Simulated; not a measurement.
Start of a relaxation of (AlN)5/(ZnO)1 wurtzite (11-20) superlattice on GaN:

```xyz
24
Lattice="5.5739 0.0000 0.0000 0.0000 5.2437 0.0000 0.0000 0.0000 9.2857" Properties=species:S:1:pos:R:3 pbc="T T T"
Al     0.0000     0.0000     0.0000
N      0.0000     1.9716     0.0000
Al     3.7159     2.6219     0.0000
N      3.7159     4.5935     0.0000
Al     2.7870     0.0000     1.5244
N      2.7870     1.9716     1.5244
Al     0.9290     2.6219     1.5244
N      0.9290     4.5935     1.5244
Al     0.0000     0.0000     3.0487
N      0.0000     1.9716     3.0487
Al     3.7159     2.6219     3.0487
N      3.7159     4.5935     3.0487
Al     2.7870     0.0000     4.5731
N      2.7870     1.9716     4.5731
Al     0.9290     2.6219     4.5731
N      0.9290     4.5935     4.5731
Al     0.0000     0.0000     6.0974
N      0.0000     1.9716     6.0974
Al     3.7159     2.6219     6.0974
N      3.7159     4.5935     6.0974
Zn     2.7870     0.0000     7.6916
O      2.7870     1.9716     7.6916
Zn     0.9290     2.6219     7.6916
O      0.9290     4.5935     7.6916
```

Level of theory: PBE (plane waves to 420 eV, PAW). No spin–orbit coupling. Its k-point mesh 4×5×3, Fermi–Dirac width 0.01 eV.

Held fixed: cell quantities a, b, angles; free forces relaxed under 0.02 eV/Å.

**Question.** What does it relax into, and how much energy is released?

**Answer.** The energy falls by 1.010 eV, and the end has space group Pmc2_1, which the start had and the run cannot lower.

```xyz
24
Lattice="5.5739 0.0000 0.0000 0.0000 5.2437 0.0000 0.0000 0.0000 9.3063" Properties=species:S:1:pos:R:3 pbc="T T T"
Al    -0.0350     0.0217     0.0095
N     -0.0613     1.9339     0.0550
Al     3.7510     2.6435     0.0095
N      3.7772     4.5557     0.0550
Al     2.7857    -0.0109     1.5166
N      2.7561     1.9579     1.4992
Al     0.9302     2.6110     1.5166
N      0.9598     4.5798     1.4992
Al    -0.0036    -0.0113     3.0555
N     -0.0203     1.9626     3.0555
Al     3.7196     2.6105     3.0555
N      3.7362     4.5844     3.0555
Al     2.7857    -0.0109     4.5944
N      2.7561     1.9579     4.6118
Al     0.9302     2.6110     4.5944
N      0.9598     4.5798     4.6118
Al    -0.0350     0.0217     6.1015
N     -0.0613     1.9339     6.0560
Al     3.7510     2.6435     6.1015
N      3.7772     4.5557     6.0560
Zn     2.8788    -0.0754     7.7086
O      2.9377     2.1488     7.7086
Zn     0.8371     2.5465     7.7086
O      0.7782     4.7707     7.7086
```
